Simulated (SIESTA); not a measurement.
A self-consistent single point of LiI (Fm-3m, 2 atoms in the cell) with SIESTA.

Level of theory: GGA PBE with spin-orbit coupling, numerical atomic orbitals DZP, PseudoDojo PBE fully relativistic norm-conserving potentials (rewritten from UPF to PSML) in SIESTA.

```
LiI
1.0
    0.00000     2.92748     2.92748
    2.92748     0.00000     2.92748
    2.92748     2.92748     0.00000
Li I
1 1
Cartesian
  0.00000   0.00000   0.00000
  2.92748   2.92748   2.92748
```

Reference input (self-consistent single point, DFT, GGA PBE, numerical atomic orbitals DZP, PseudoDojo PBE standard norm-conserving potentials (rewritten from UPF to PSML)): XC.functional = GGA; XC.authors = PBE; potentials = PseudoDojo PBE standard; PAO.BasisSize = DZP; PAO.EnergyShift = 0.01 Ry; MeshCutoff = 400 Ry; kgrid.MonkhorstPack = 8 8 8; OccupationFunction = FD; ElectronicTemperature = 10 K; PAO.Polarization.NonPerturbative = true; MaxSCFIterations = 150; SCF.Mixer.Method = Pulay. This run's input differs from it in these lines:

```diff
@@ -1,2 +1,2 @@
-# files in the folder: Li.psml I.psml (PseudoDojo PBE standard)
+# files in the folder: Li.psml I.psml (PseudoDojo PBE fully relativistic)
 SystemName  LiI
@@ -35,2 +35,7 @@
 ElectronicTemperature        10 K
+Spin                         spin-orbit
+%block DM.InitSpin
+  1 0.00 0.00 0.00
+  2 0.00 0.00 0.00
+%endblock DM.InitSpin
```

The program printed (abridged):

```
        iscf     Eharris(eV)        E_KS(eV)     FreeEng(eV)     dDmax    Ef(eV) dHmax(eV)
   scf:    1     -549.080768     -549.504471     -549.504471  0.334120 -5.496842  0.905752
     spin moment: {S} , |S| = {   -0.00000    0.00000    0.00000 }     0.00000
   scf:    2     -549.555537     -549.530696     -549.530696  0.014636 -5.520448  0.522893
     spin moment: {S} , |S| = {    0.00000    0.00000    0.00000 }     0.00000
   scf:    3     -549.555156     -549.544368     -549.544368  0.018146 -5.579930  0.107729
     spin moment: {S} , |S| = {    0.00000   -0.00000   -0.00000 }     0.00000
   scf:    4     -549.544730     -549.544410     -549.544410  0.004101 -5.655966  0.007675
     spin moment: {S} , |S| = {   -0.00000    0.00000   -0.00000 }     0.00000
   scf:    5     -549.544393     -549.544412     -549.544412  0.000398 -5.658285  0.002354
     spin moment: {S} , |S| = {   -0.00000   -0.00000   -0.00000 }     0.00000
   scf:    6     -549.544437     -549.544412     -549.544412  0.000106 -5.657439  0.000057
     spin moment: {S} , |S| = {   -0.00000   -0.00000    0.00000 }     0.00000
   scf:    7     -549.544412     -549.544412     -549.544412  0.000001 -5.657458  0.000023
     spin moment: {S} , |S| = {   -0.00000   -0.00000   -0.00000 }     0.00000
SCF Convergence by DM+H criterion
max |DM_out - DM_in|         :     0.0000007091
max |H_out - H_in|      (eV) :     0.0000225307
SCF cycle converged after 7 iterations

Using DM_out to compute the final energy and forces

siesta: E_KS(eV) =             -549.5444

siesta: E_KS - E_eggbox =      -549.5444

siesta: Atomic forces (eV/Ang):
     1    0.000000    0.000000    0.000000
     2   -0.000000   -0.000000   -0.000000
   Tot   -0.000000   -0.000000   -0.000000
   Max    0.000000
   Res    0.000000    sqrt( Sum f_i^2 / 3N )
   Max    0.000000    constrained

Stress tensor Voigt[x,y,z,yz,xz,xy] (kbar):      -20.87      -20.87      -20.87       -0.04       -0.04       -0.04
(Free)E + p*V (eV/cell)     -548.8909
Target enthalpy (eV/cell)     -549.5444

siesta: Program's energy decomposition (eV):
siesta: Enl(+so)=       -71.900503
   [... lines left out ...]
siesta: FreeEng =      -549.544412
siesta: Cell volume =         50.177616 Ang**3
siesta:          20.86548065         20.86548177  kBar
   [... lines left out ...]

Total              10.00000   0.00000     -0.000  -0.000  -0.000

Mulliken Atomic Populations:
Atom #   charge [q] valence [e]           S      Sx [e]      Sy [e]      Sz [e]  Species
     1    -0.463755    3.463755    0.000000   -0.000000   -0.000000   -0.000000  Li
     2     0.463755    6.536245    0.000000   -0.000000   -0.000000    0.000000  I
 Total    -0.000000                0.000000   -0.000000   -0.000000    0.000000
```

The run converged in 7 iterations. Against the reference run the pressure hardly changes (2.04 to 2.09 GPa) and the gap on the mesh goes from 4.645 to 4.287 eV. The Mulliken charges have the wrong sign for an ionic crystal of Li⁺ and I⁻: Li's diffuse orbitals overlap the iodide ions and are credited with part of their electrons.

The starting cell comes from a database of computed structures (which also holds hypothetical and non-ambient phases and stackings), without a prior relaxation at this level. Its lattice was rescaled by a random factor within 2.5 % of one. Values carry the incompleteness of an atom-centred basis.
